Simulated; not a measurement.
**Carrier properties of InP under load (space group P6_3mc)**

```xyz
4
Lattice="4.0425 0.0000 0.0000 -2.0213 3.5009 0.0000 0.0000 0.0000 6.6490" Properties=species:S:1:pos:R:3 pbc="T T T"
In     0.0000     2.3340     0.0039
In     2.0213     1.1670     3.3284
P      0.0000     2.3340     2.4895
P      2.0213     1.1670     5.8140
```

These are r2SCAN with spin-orbit coupling, rigid bands (plane waves, PAW) values and carry that method's errors. Condition of this run: hydrostatic pressure of 6 GPa (compression positive) (the target of the relaxation). How the cell was made: cell and atoms relaxed with PBEsol, then loaded as said.

| Quantity | Value |
|---|---|
| band gap | 1.61 eV |
| electron conductivity mass (300 K, dilute) | 0.134 (x), 0.134 (y), 0.104 (z) mₑ |
| hole conductivity mass (300 K, dilute) | 0.62 (x), 0.62 (y), 0.98 (z) mₑ |
| effective density of states N_c (300 K) | 1.0e18 cm⁻³ |
| effective density of states N_v (300 K) | 1.5e19 cm⁻³ |
| density-of-states mass, electrons | 0.120 mₑ |
| density-of-states mass, holes | 0.69 mₑ |
| Seebeck coefficient, n-type 1e19 cm⁻³, 300 K | -110 μV/K |
| Seebeck coefficient, p-type 1e19 cm⁻³, 300 K | 290 μV/K |
| best p-type power factor at 300 K for τ = 10 fs (best axis; densities from 1e16 to 1e21 cm⁻³ tried, whether or not they can be reached) | 6.7 μW/(cm·K²) at 1e20 cm⁻³ |

Rigid bands; masses and Seebeck coefficients take one relaxation time τ for all states and one kind of carrier; polarons and phonon drag are left out. Geometry: cell and atoms relaxed with PBEsol.

InP under load (space group P6_3mc) is not the form stable at room temperature and pressure; it is a metastable, high-pressure, high- or low-temperature or hypothetical form.
